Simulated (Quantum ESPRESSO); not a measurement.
Output of a Quantum ESPRESSO run (abridged):

```
     Message from routine setup:
     using ibrav=0 with symmetry is DISCOURAGED, use correct ibrav instead
     G-vector sticks info
     --------------------
     sticks:   dense  smooth     PW     G-vecs:    dense   smooth      PW
     Sum        1901    1901    599                42345    42345    7657

     bravais-lattice index     =            0
     lattice parameter (alat)  =       8.3914  a.u.
     unit-cell volume          =     399.5577 (a.u.)^3
     number of atoms/cell      =            6
     number of atomic types    =            3
     number of electrons       =        32.00
     number of Kohn-Sham states=           24
     kinetic-energy cutoff     =      85.0000  Ry
     charge density cutoff     =     340.0000  Ry
     scf convergence threshold =      1.0E-10
     mixing beta               =       0.7000
     number of iterations used =            8  plain     mixing
     Exchange-correlation= PBESOL
                           (   1   4  10   8   0   0   0)

     crystal axes: (cart. coord. in units of alat)
               a(1) = (  -0.479673   0.479673   0.734730 )
               a(2) = (   0.479673  -0.479673   0.734730 )
               a(3) = (   0.479673   0.479673  -0.734730 )

     reciprocal axes: (cart. coord. in units 2 pi/alat)
               b(1) = (  0.000000  1.042378  0.680522 )
               b(2) = (  1.042378  0.000000  0.680522 )
               b(3) = (  1.042378  1.042378  0.000000 )

     ./B.upf
     Pseudo is Norm-conserving + core correction, Zval =  3.0
     Using radial grid of 1534 points,  4 beta functions with:

     ./P.upf
     Pseudo is Norm-conserving + core correction, Zval =  5.0
     Using radial grid of 1298 points,  6 beta functions with:

     ./O.upf
     Pseudo is Norm-conserving + core correction, Zval =  6.0
     Using radial grid of  936 points,  5 beta functions with:

     atomic species   valence    mass     pseudopotential
     B                 3.00    10.81000     B ( 1.00)
     P                 5.00    30.97380     P ( 1.00)
     O                 6.00    15.99900     O ( 1.00)

      4 Sym. Ops. (no inversion) found

   Cartesian axes

     site n.     atom                  positions (alat units)
         1        B      tau(   1) = (   0.4796726   0.0000000   0.3673651  )
         2        P      tau(   2) = (   0.0000000   0.0000000   0.0000000  )
         3        O      tau(   3) = (   0.2476454   0.1330228   0.1861512  )
         4        O      tau(   4) = (   0.1330228   0.7116999  -0.1861512  )
         5        O      tau(   5) = (   0.2320272   0.3466498   0.9208813  )
         6        O      tau(   6) = (   0.3466498  -0.2320272   0.5485789  )

   Crystallographic axes

     site n.     atom                  positions (cryst. coord.)
         1        B      tau(   1) = (  0.2500000  0.7500000  0.5000000  )
         2        P      tau(   2) = (  0.0000000  0.0000000  0.0000000  )
         3        O      tau(   3) = (  0.2653400  0.3848200  0.3968000  )
         4        O      tau(   4) = (  0.6151800  0.0119800  0.8805200  )
         5        O      tau(   5) = (  0.9880200  0.8685400  0.6032000  )
         6        O      tau(   6) = (  0.1314600  0.7346600  0.1194800  )

     number of k points=    36
                       cart. coord. in units 2pi/alat
        k(    1) = (   0.0000000   0.0000000   0.0000000), wk =   0.0092593
        k(    2) = (   0.1737296   0.1737296   0.0000000), wk =   0.0370370
        k(    3) = (   0.3474592   0.3474592   0.0000000), wk =   0.0370370
   [... 33 lines left out ...]

     Dense  grid:    42345 G-vectors     FFT dimensions: (  50,  50,  50)

     Initial potential from superposition of free atoms

     starting charge      31.9996, renormalised to      32.0000

     Self-consistent Calculation

     iteration #  1     ecut=    85.00 Ry     beta= 0.70
     Davidson diagonalization with overlap

---- Real-time Memory Report at c_bands before calling an iterative solver
           142 MiB given to the printing process from OS
           104 MiB allocation reported by mallinfo(arena+hblkhd)
------------------
     ethr =  1.00E-02,  avg # of iterations =  6.6

     total energy              =    -151.57246022 Ry
     estimated scf accuracy    <       1.06841269 Ry

     iteration #  2     ecut=    85.00 Ry     beta= 0.70
     Davidson diagonalization with overlap

---- Real-time Memory Report at c_bands before calling an iterative solver
           159 MiB given to the printing process from OS
           122 MiB allocation reported by mallinfo(arena+hblkhd)
------------------
     ethr =  3.34E-03,  avg # of iterations =  2.2

     total energy              =    -151.88790357 Ry
     estimated scf accuracy    <       0.49584749 Ry

     iteration #  3     ecut=    85.00 Ry     beta= 0.70
     Davidson diagonalization with overlap

---- Real-time Memory Report at c_bands before calling an iterative solver
           161 MiB given to the printing process from OS
           124 MiB allocation reported by mallinfo(arena+hblkhd)
------------------
     ethr =  1.55E-03,  avg # of iterations =  2.0

     total energy              =    -151.97727638 Ry
     estimated scf accuracy    <       0.00573973 Ry

   [... 6 blocks of this kind left out ...]

     iteration # 10     ecut=    85.00 Ry     beta= 0.70
     Davidson diagonalization with overlap

---- Real-time Memory Report at c_bands before calling an iterative solver
           169 MiB given to the printing process from OS
           133 MiB allocation reported by mallinfo(arena+hblkhd)
------------------
     ethr =  1.54E-12,  avg # of iterations =  4.0

     total energy              =    -151.98079173 Ry
     estimated scf accuracy    <          1.5E-10 Ry

     iteration # 11     ecut=    85.00 Ry     beta= 0.70
     Davidson diagonalization with overlap

---- Real-time Memory Report at c_bands before calling an iterative solver
           169 MiB given to the printing process from OS
           133 MiB allocation reported by mallinfo(arena+hblkhd)
------------------
     ethr =  4.64E-13,  avg # of iterations =  2.0

     End of self-consistent calculation

          k = 0.0000 0.0000 0.0000 (  5287 PWs)   bands (ev):

   -18.1210 -14.4591 -14.4591 -14.2395  -7.6339  -3.9524  -3.9524  -3.2956
    -0.0719   0.9125   1.8318   2.1098   2.1098   2.2563   3.2044   3.2044
    11.4754  12.1968  14.8059  14.8059  16.4409  17.8492  17.8492  18.6891

     occupation numbers
     1.0000   1.0000   1.0000   1.0000   1.0000   1.0000   1.0000   1.0000
     1.0000   1.0000   1.0000   1.0000   1.0000   1.0000   1.0000   1.0000
     0.0000   0.0000   0.0000   0.0000   0.0000   0.0000   0.0000   0.0000

          k = 0.1737 0.1737 0.0000 (  5283 PWs)   bands (ev):

   -17.9460 -14.7808 -14.4953 -14.2936  -7.2778  -4.2202  -3.7033  -3.0216
    -0.2446   1.0922   1.5624   1.8361   2.0308   2.2721   3.1929   3.2625
    12.1702  12.6179  14.5027  14.7297  16.1391  17.2423  17.8671  18.6443

     occupation numbers
     1.0000   1.0000   1.0000   1.0000   1.0000   1.0000   1.0000   1.0000
     1.0000   1.0000   1.0000   1.0000   1.0000   1.0000   1.0000   1.0000
     0.0000   0.0000   0.0000   0.0000   0.0000   0.0000   0.0000   0.0000

   [... 34 blocks of this kind left out ...]

     highest occupied, lowest unoccupied level (ev):     3.4166   11.4754

!    total energy              =    -151.98079173 Ry
     estimated scf accuracy    <          1.8E-12 Ry

     The total energy is the sum of the following terms:
     one-electron contribution =     -64.46021781 Ry
     hartree contribution      =      50.29169651 Ry
     xc contribution           =     -40.40954061 Ry
     ewald contribution        =     -97.40272982 Ry

     convergence has been achieved in  11 iterations

     Forces acting on atoms (cartesian axes, Ry/au):

     atom    1 type  1   force =     0.00000000    0.00000000    0.00000000
     atom    2 type  2   force =     0.00000000    0.00000000    0.00000000
     atom    3 type  3   force =     0.02793328    0.04109227    0.01960766
     atom    4 type  3   force =     0.04109227   -0.02793328   -0.01960766
     atom    5 type  3   force =    -0.02793328   -0.04109227    0.01960766
     atom    6 type  3   force =    -0.04109227    0.02793328   -0.01960766

     Total force =     0.106833     Total SCF correction =     0.000007

          total   stress  (Ry/bohr**3)                   (kbar)     P=      173.05
   0.00119380   0.00000000   0.00000000          175.61        0.00        0.00
   0.00000000   0.00119380   0.00000000            0.00      175.61        0.00
   0.00000000   0.00000000   0.00114151            0.00        0.00      167.92

   JOB DONE.
```

Task: What input produced this log?

Result: Other spellings and defaults could give the same log, and not every line can be read from it. The input that was run (DFT, PBEsol, plane waves, PseudoDojo standard norm-conserving (PBESOL) pseudopotentials):

```fortran
&CONTROL
  calculation = 'scf',
  prefix = 'bpo4',
  outdir = './work',
  pseudo_dir = './',
  verbosity = 'high',
  tprnfor = .true.,
  tstress = .true.,
/
&SYSTEM
  ibrav = 0,
  nat = 6,
  ntyp = 3,
  ecutwfc = 85,
  occupations = 'fixed',
  nbnd = 24,
/
&ELECTRONS
  conv_thr = 1.0d-10,
/
ATOMIC_SPECIES
B     10.8100  B.upf
P     30.9738  P.upf
O     15.9990  O.upf
ATOMIC_POSITIONS {crystal}
B     0.250000000    0.750000000    0.500000000
P     0.000000000    0.000000000    0.000000000
O     0.265340000    0.384820000    0.396800000
O     0.615180000    0.011980000    0.880520000
O     0.988020000    0.868540000    0.603200000
O     0.131460000    0.734660000    0.119480000
K_POINTS {automatic}
6 6 6  0 0 0
CELL_PARAMETERS {angstrom}
  -2.130002000     2.130002000     3.262593000
   2.130002000    -2.130002000     3.262593000
   2.130002000     2.130002000    -3.262593000
```

The starting cell comes from a database of computed structures (which also holds hypothetical and non-ambient phases and stackings), without a prior relaxation at this level. Its lattice was rescaled by a random factor within 2.5 % of one. With a pressure of about 17 GPa the cell is away from its equilibrium volume at this level. Forces in this geometry exceed 1 eV/Å.
